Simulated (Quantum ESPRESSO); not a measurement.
The steps of a band-structure calculation for TaNO (P2_1/c, 12 atoms in the cell) with Quantum ESPRESSO.

Method: PBEsol, PseudoDojo standard norm-conserving (PBESOL) pseudopotentials (plane waves; Quantum ESPRESSO).

Step 1 (scf):

```fortran
&control
   calculation = 'scf',
   prefix = 'TaNO',
   outdir = './tmp',
   pseudo_dir = './',
   verbosity = 'high',
   tprnfor = .true.,
   tstress = .true.,
/
&system
   ibrav = 0,
   nat = 12,
   ntyp = 3,
   ecutwfc = 85,
   occupations = 'smearing',
   smearing = 'fermi-dirac',
   degauss = 0.0036749,
/
&electrons
   conv_thr = 1.0e-11,
/
ATOMIC_SPECIES
Ta   180.9479  Ta.upf
N     14.0070  N.upf
O     15.9990  O.upf
ATOMIC_POSITIONS crystal
Ta    0.292990000    0.455190000    0.715870000
Ta    0.707010000    0.544810000    0.284130000
Ta    0.707010000    0.955190000    0.784130000
Ta    0.292990000    0.044810000    0.215870000
N     0.444030000    0.743970000    0.979350000
N     0.555970000    0.256030000    0.020650000
N     0.555970000    0.243970000    0.520650000
N     0.444030000    0.756030000    0.479350000
O     0.062490000    0.325750000    0.347120000
O     0.937510000    0.674250000    0.652880000
O     0.937510000    0.825750000    0.152880000
O     0.062490000    0.174250000    0.847120000
K_POINTS automatic
1 1 1  1 1 1
CELL_PARAMETERS angstrom
   4.979140000     0.000000000     0.000000000
   0.000000000     5.041210000     0.000000000
  -0.862691000     0.000000000     5.123153000
```

Step 2 (bands):

```fortran
&control
   calculation = 'bands',
   prefix = 'TaNO',
   outdir = './tmp',
   pseudo_dir = './',
   verbosity = 'high',
/
&system
   ibrav = 0,
   nat = 12,
   ntyp = 3,
   ecutwfc = 85,
   occupations = 'smearing',
   smearing = 'fermi-dirac',
   degauss = 0.0036749,
   nbnd = 60,
/
&electrons
   conv_thr = 1.0e-11,
   startingwfc = 'random',
   diago_thr_init = 1.0d-6,
/
ATOMIC_SPECIES
Ta   180.9479  Ta.upf
N     14.0070  N.upf
O     15.9990  O.upf
ATOMIC_POSITIONS crystal
Ta    0.292990000    0.455190000    0.715870000
Ta    0.707010000    0.544810000    0.284130000
Ta    0.707010000    0.955190000    0.784130000
Ta    0.292990000    0.044810000    0.215870000
N     0.444030000    0.743970000    0.979350000
N     0.555970000    0.256030000    0.020650000
N     0.555970000    0.243970000    0.520650000
N     0.444030000    0.756030000    0.479350000
O     0.062490000    0.325750000    0.347120000
O     0.937510000    0.674250000    0.652880000
O     0.937510000    0.825750000    0.152880000
O     0.062490000    0.174250000    0.847120000
K_POINTS crystal_b
14
  0.00000000   0.00000000   0.00000000   6  ! G
  0.00000000   0.00000000   0.50000000   5  ! Y
 -0.43234913   0.00000000   0.57490926   2  ! H
 -0.50000000   0.00000000   0.50000000   6  ! C
 -0.50000000   0.50000000   0.50000000   2  ! E
 -0.56765087   0.50000000   0.42509074   5  ! M1
 -0.50000000   0.50000000   0.00000000   6  ! A
 -0.50000000   0.00000000   0.00000000   5  ! X
 -0.56765087   0.00000000   0.42509074   1  ! H1
 -0.43234913   0.50000000   0.57490926   5  ! M
  0.00000000   0.50000000   0.50000000   6  ! D
  0.00000000   0.50000000   0.00000000   1  ! Z
  0.00000000   0.00000000   0.50000000   6  ! Y
  0.00000000   0.50000000   0.50000000   1  ! D
CELL_PARAMETERS angstrom
   4.979140000     0.000000000     0.000000000
   0.000000000     5.041210000     0.000000000
  -0.862691000     0.000000000     5.123153000
```

Step 3 (bands.x):

```fortran
&bands
   prefix = 'TaNO',
   outdir = './tmp',
   filband = 'bands.dat',
   lsym = .false.,
/
```

Output of bands (abridged):

```
     Atomic positions and unit cell read from directory:
     ./tmp/TaNO.save/

     Message from routine setup:
     using ibrav=0 with symmetry is DISCOURAGED, use correct ibrav instead
     G-vector sticks info
     --------------------
     sticks:   dense  smooth     PW     G-vecs:    dense   smooth      PW
     Sum        2425    2425    673                91837    91837   13621

     bravais-lattice index     =            0
   [... lines left out ...]
     unit-cell volume          =     867.8068 (a.u.)^3
     number of k points=    57  Fermi-Dirac smearing, width (Ry)=  0.0037
   [... lines left out ...]

     End of band structure calculation

          k = 0.0000 0.0000 0.0000 ( 11467 PWs)   bands (ev):

   -54.8075 -54.7880 -54.7869 -54.7850 -21.5482 -21.5273 -21.4764 -21.3336
   -21.3142 -21.2935 -21.2822 -21.2719 -21.1955 -21.1902 -21.1699 -21.1236
    -5.3455  -4.2672  -4.2460  -4.2109  -0.7788   0.2338   0.3627   0.4996
     6.2732   6.3890   7.2255   7.3198   7.4966   7.5886   8.3335   8.6522
     8.8699   9.2475   9.5048   9.5246  10.2894  10.4690  10.6322  10.8294
    11.6327  11.6927  12.0576  12.0597  12.3523  12.3570  12.8153  13.0642
    15.2614  15.8924  16.1792  16.2882  16.9371  17.2067  17.7401  17.8866
    18.0241  18.5853  19.3544  19.5965

          k = 0.0000 0.0000 0.0810 ( 11459 PWs)   bands (ev):

   -54.8071 -54.7884 -54.7868 -54.7850 -21.5426 -21.5244 -21.4754 -21.3484
   -21.3045 -21.2925 -21.2905 -21.2634 -21.2040 -21.1854 -21.1719 -21.1244
    -5.3255  -4.2913  -4.2634  -4.1800  -0.7740   0.1954   0.3639   0.4987
     6.2995   6.4252   7.2412   7.3417   7.5361   7.6313   8.3240   8.6451
     8.8051   9.2686   9.5007   9.5407  10.2606  10.4054  10.6598  10.8793
    11.5376  11.6700  12.0105  12.0322  12.1931  12.4555  12.8319  13.0180
    15.3240  15.8847  16.1562  16.3862  16.9315  17.2379  17.7588  17.8237
    18.1239  18.5861  19.4262  19.5848

   [... 55 blocks of this kind left out ...]
```

Output of bands.x (abridged):

```
     Reading xml data from directory:

     ./tmp/TaNO.save/

     G-vector sticks info
     --------------------
     sticks:   dense  smooth     PW     G-vecs:    dense   smooth      PW
     Sum        2425    2425    673                91837    91837   13621

     Reading collected, re-writing distributed wavefunctions
     high-symmetry point:  0.0000 0.0000 0.0000   x coordinate   0.0000
     high-symmetry point:  0.0000 0.0000 0.4859   x coordinate   0.4859
     high-symmetry point: -0.4323 0.0000 0.4859   x coordinate   0.9183
     high-symmetry point: -0.5000 0.0000 0.4017   x coordinate   1.0263
     high-symmetry point: -0.5000 0.4938 0.4017   x coordinate   1.5201
     high-symmetry point: -0.5677 0.4938 0.3176   x coordinate   1.6282
   [... 3 lines left out ...]
     high-symmetry point: -0.4323 0.4938 0.4859   x coordinate   2.9368
     high-symmetry point:  0.0000 0.4938 0.4859   x coordinate   3.3692
     high-symmetry point:  0.0000 0.4938 0.0000   x coordinate   3.8551
     high-symmetry point:  0.0000 0.0000 0.4859   x coordinate   3.8551
     high-symmetry point:  0.0000 0.4938 0.4859   x coordinate   4.3489

     Plottable bands (eV) written to file bands.dat.gnu
     Bands written to file bands.dat

   JOB DONE.
```

The starting cell comes from a database of computed structures (which also holds hypothetical and non-ambient phases and stackings), without a prior relaxation at this level. Spin-orbit coupling is off. Spin polarisation is off. The scf step samples a single shifted k-point, which is too coarse for a cell about 5 Å wide: the density, and with it the band energies, isn't converged with the k-mesh. For real use, take a denser mesh in step 1.
